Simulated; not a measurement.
Response to strain in LiBr

The reference is LiBr in the rock salt structure (space group Fm-3m, No. 225; a = 5.511 Å). Axes: x, y, z lie along the cube axes.

Strains are applied to the cell and any free atomic positions relax; under biaxial strain the out-of-plane vector relaxes too.

Method: PBE/PAW, no spin-orbit coupling.

Candidates:
(a) biaxial strain +4.95 %, plane normal [111], relaxed out of plane
(b) strain tensor (xx, yy, zz, yz, xz, xy) = (−1.73, −2.27, +0.85, +0.24, +0.54, −0.39) %
(c) uniaxial strain ε_xx = +3.96 %
(d) isotropic strain +3.87 %
(e) strain tensor (xx, yy, zz, yz, xz, xy) = (+0.26, +0.94, −0.49, +0.05, −0.64, −0.42) %

For the base:

| Property | Value |
|---|---|
| Band gap | 4.91 eV |

Order them by band gap, highest first.

(b) strain tensor (xx, yy, zz, yz, xz, xy) = (−1.73, −2.27, +0.85, +0.24, +0.54, −0.39) % (4.99 eV), (e) strain tensor (xx, yy, zz, yz, xz, xy) = (+0.26, +0.94, −0.49, +0.05, −0.64, −0.42) % (4.84 eV), (c) uniaxial strain ε_xx = +3.96 % (4.70 eV), (d) isotropic strain +3.87 % (4.47 eV), (a) biaxial strain +4.95 %, plane normal [111], relaxed out of plane (4.34 eV)

Stability against distortions was not tested.
